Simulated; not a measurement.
```xyz
21
Lattice="2.8859 0.0000 0.0000 -1.4430 2.4993 0.0000 0.0000 0.0000 45.2000" Properties=species:S:1:pos:R:3 pbc="T T T"
N      0.0000     1.6662     9.0142
Si     0.0000     0.0000     9.5394
N      0.0000     0.0000    11.2901
Mo     0.0000     1.6662    12.5432
N      0.0000     0.0000    13.7957
Si     0.0000     0.0000    15.5455
N      0.0000     1.6662    16.0680
N      1.4430     0.8331    19.0754
Si     0.0000     0.0000    19.5979
N      0.0000     0.0000    21.3476
Mo     1.4430     0.8331    22.6000
N      0.0000     0.0000    23.8524
Si     0.0000     0.0000    25.6021
N      1.4430     0.8331    26.1246
N      0.0000     1.6662    29.1320
Si     0.0000     0.0000    29.6545
N      0.0000     0.0000    31.4043
Mo     0.0000     1.6662    32.6568
N      0.0000     0.0000    33.9099
Si     0.0000     0.0000    35.6606
N      0.0000     1.6662    36.1858
```

Method: PBE+D3(BJ) (plane waves to 420 eV, PAW). Scalar-relativistic, without spin–orbit coupling; the runs are not spin-polarised; PBE gaps are too small against experiment. Its k-point mesh 12×12×1, Fermi–Dirac width 0.01 eV. A dipole correction is on.

### Question
Name the layers and their stacking, and give its gap.

### Answer
3 layers of MoSi2N4 in the polymorph whose outer N atoms lie in line with Mo (other polymorphs have other gaps), started at antiparallel, no shift (facing atoms over hollows or bridges).
| Item | Result |
|---|---|
| step of the vacuum level across the stack (top less bottom) | 0.00 eV |
| PBE gap over the mesh and listed points off it | 1.96 eV, indirect (lowest direct gap 2.39 eV) |
| valence and conduction edges under the vacuum level of the lower face | 5.47 and 3.51 eV |
